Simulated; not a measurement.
Start from PbSe in the rock salt structure (space group Fm-3m, No. 225; a = 6.041 Å).

The values are results of LDA, without spin-orbit coupling, not measurements.

For the base:

```
Property    Value
--------  -------
Pressure  0.0 GPa
Band gap     zero
```

Now apply this change: every lattice vector is stretched by 1.00 %; the atoms relax in the strained cell.

How does this affect the pressure?

The pressure goes from zero to -1.6 GPa.

Predict the new band gap.

The band gap changes from zero to 0.15 eV.

Predict the new hole mass.

The hole mass comes out as 0.066 mₑ along k, 0.094 mₑ across (at L).

With Pb present, leaving out spin-orbit coupling can change the band edges. Masses are band curvatures over ±0.01 Å⁻¹ around the edge. Along k means along the line from Γ to the band edge. No phonon test of stability was made. All final runs are without spin polarisation. Gaps under 0.05 eV, about the width of the smearing, are given as zero. The zero or small gap of PbSe can change with the level of theory.
